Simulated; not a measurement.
The structure below was relaxed with the program, r2SCAN+rVV10, PAW, cutoff 500 eV, scalar-relativistic without spin-orbit coupling.

```
Se2C
1.0
    3.08646     0.00000     0.00000
   -1.54323     2.67295     0.00000
    0.00000     0.00000     6.10005
C Se
1 2
Direct
  0.00000   0.00000   0.00000
  0.33333   0.66667   0.22529
  0.66667   0.33333   0.77471
```

Problem. Find the space group and the Wyckoff positions.

Solution. Space group P-3m1 (No. 164); a = b = 3.086 Å, c = 6.100 Å, α = β = 90.00°, γ = 120.00°

| atom | site | symmetry | x | y | z |
|---|---|---|---|---|---|
| C | 1a | -3m. | 0.0000 | 0.0000 | 0.0000 |
| Se | 2d | 3m. | 0.3333 | 0.6667 | 0.2253 |

Problem. Describe the coordination.

Solution. The crystal has 3 atoms in its conventional cell. Lattice parameters: a = b = 3.0865 Å, c = 6.1000 Å, α = β = 90.00°, γ = 120.00°. C is surrounded by 6 Se at 2.250 Å (octahedral). Se is surrounded by 3 C at 2.250 Å (trigonal pyramidal). (Neighbours: up to the widest gap in distance over summed covalent radii, below 1.35, at either atom.)

Stability against distortions was not tested. The final runs are not spin-polarised. The cell was made from SnSe2 by this change: Sn → C; the result is a hypothetical phase, not in the database extracts checked. On relaxing, the cell lengthened markedly along c (from 5.03 to 6.10 Å) but kept the parent's space group, with C still in octahedral sites.
